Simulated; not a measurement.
A set of cells, compared by their size of the site moment on Ni.

Cell A: Ni (fcc, Fm-3m), 1 atom in the cell, k-point mesh 30×30×30 on the run's own vectors.
```yaml
crystal:
  lattice:
    - [0.00000, 1.76031, 1.76031]
    - [1.76031, 0.00000, 1.76031]
    - [1.76031, 1.76031, 0.00000]
  atoms:
    - { symbol: Ni, position: [0.00000, 0.00000, 0.00000] }
```

Cell B: NiO (distorted rock salt, R-3m), 4 atoms in the cell; moments up on 1 and down on 1 atoms, k-point mesh 14×14×14 on the run's own vectors.
```xyz
4
Lattice="-1.4854 2.5728 0.0000 -2.9708 0.0000 0.0000 -1.4854 0.8576 4.8196" Properties=species:S:1:pos:R:3 pbc="T T T"
Ni    -2.9708     3.4304     4.8196
O     -1.4854     0.8576     1.2049
Ni    -2.9708     1.7152     2.4098
O     -4.4563     2.5728     3.6147
```
Directions of the spins with PBE, in the order of the atoms (0 for none): + 0 - 0.

All numbers come from an electronic-structure code, plane waves with PAW, the program's default PAW set, cutoff 420 eV, 500 eV for r2SCAN. The structures are at rest with PBE; other levels are single points on them. HSE06 runs on coarser k-point meshes. Some cells are metallic or hold partly filled levels, where a hybrid on a coarse mesh is less sure. Neutral cells; Fermi-Dirac smearing of at most 0.10 eV in the solids, energies taken to zero width. The lattices are those relaxed with PBE, so at other levels the solids can be strained, which adds to the spread. No Hubbard U is applied. Spin states are those reached from the starting moments, not proven ground states. A dispersion term ran beside these levels; it doesn't touch the electrons. Spin density integrated in a sphere around each atom; mean over the atoms, with the range where they differ.

Predict the size of the site moment on Ni (μB) of each cell with r2SCAN.


| system | r2SCAN |
|---|---|
| A | 0.81 |
| B | 1.58 |

With r2SCAN the value of B exceeds that of A by 0.77 μB.

Does the picture change with the functional?


```
system   PBE  HSE06
------  ----  -----
A       0.67   1.02
B       1.37   1.68
```

With PBE the value of B exceeds that of A by 0.7 μB. With HSE06 the value of B exceeds that of A by 0.66 μB.
